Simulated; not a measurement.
```yaml
crystal:
  lattice:
    - [-5.63538, 5.63232, 5.63540]
    - [5.63284, -5.63205, 5.63259]
    - [5.63559, 5.63226, -5.63513]
  atoms:
    - { symbol: Al, position: [0.99470, 0.25012, 0.74549] }
    - { symbol: Ga, position: [0.99760, 0.49272, 0.49784] }
    - { symbol: Al, position: [0.99466, 0.75028, 0.24585] }
    - { symbol: Ga, position: [0.25499, 0.00733, 0.75490] }
    - { symbol: Ga, position: [0.00540, 0.00085, 0.00521] }
    - { symbol: Al, position: [0.24537, 0.25018, 0.49470] }
    - { symbol: Ga, position: [0.25439, 0.49910, 0.25440] }
    - { symbol: Al, position: [0.50189, 0.74971, 0.74453] }
    - { symbol: Al, position: [0.24509, 0.75000, 0.00242] }
    - { symbol: Ga, position: [0.50518, 0.00083, 0.50540] }
    - { symbol: Al, position: [0.49470, 0.24983, 0.24526] }
    - { symbol: Ga, position: [0.75441, 0.49912, 0.75440] }
    - { symbol: Ga, position: [0.50524, 0.50124, 0.00516] }
    - { symbol: Al, position: [0.74613, 0.75003, 0.49492] }
    - { symbol: Ga, position: [0.75386, 0.99886, 0.25397] }
    - { symbol: Ga, position: [0.74577, 0.25002, 0.99508] }
    - { symbol: As, position: [0.24916, 0.49881, 0.99996] }
    - { symbol: As, position: [0.25111, 0.75012, 0.75117] }
    - { symbol: As, position: [0.24943, 0.00078, 0.49833] }
    - { symbol: P, position: [0.50153, 0.25221, 0.00157] }
    - { symbol: P, position: [0.25087, 0.24999, 0.25074] }
    - { symbol: As, position: [0.50000, 0.49892, 0.74925] }
    - { symbol: P, position: [0.50177, 0.75004, 0.49929] }
    - { symbol: As, position: [0.75089, 0.00008, 0.00007] }
    - { symbol: As, position: [0.50037, 0.00114, 0.25113] }
    - { symbol: P, position: [0.75062, 0.24995, 0.75044] }
    - { symbol: As, position: [0.74752, 0.49913, 0.49859] }
    - { symbol: P, position: [0.99932, 0.74988, 0.00158] }
    - { symbol: P, position: [0.75066, 0.74994, 0.25069] }
    - { symbol: As, position: [0.99839, 0.00085, 0.74950] }
    - { symbol: P, position: [0.99950, 0.24772, 0.49959] }
    - { symbol: As, position: [0.99949, 0.50023, 0.24860] }
```

The mixing enthalpy is taken against the end members in the zinc blende type, relaxed in the same cell and mesh, weighted by the products of the site fractions.

All values below come from PBE (plane waves to 420 eV, PAW). No spin–orbit coupling; PBE gaps are too small against experiment. Its k-point mesh 3×3×3, Fermi–Dirac width 0.01 eV.

Problem. Give the composition and order of this alloy cell, and its volume, bond lengths, mixing enthalpy and gap.

Solution. A 32-atom cell of (Al,Ga)(P,As) started in the zinc blende structure, site fractions Al 0.438, Ga 0.562, P 0.438, As 0.562, short-range order -0.27 among the nearest mixed sites of the first mixed sublattice (0 is random, a negative value favours unlike neighbours), space group P1 at the end.
| Item | Value |
|---|---|
| volume per atom | 22.35 Å³ |
| As–Ga bonds (within 1.22 times the sum of covalent radii) | 2.471 Å on average, from 2.464 to 2.486 (20) |
| Al–As bonds (within 1.22 times the sum of covalent radii) | 2.462 Å on average, from 2.456 to 2.473 (16) |
| Ga–P bonds (within 1.22 times the sum of covalent radii) | 2.409 Å on average, from 2.400 to 2.417 (16) |
| Al–P bonds (within 1.22 times the sum of covalent radii) | 2.400 Å on average, from 2.394 to 2.409 (12) |
| mixing enthalpy per site of the first mixed sublattice | 22 meV |
| departure of the mean lattice parameter from Vegard's line | under 0.15 %, inside the noise of the relaxations |
| PBE gap over the mesh and listed points off it | 1.22 eV |
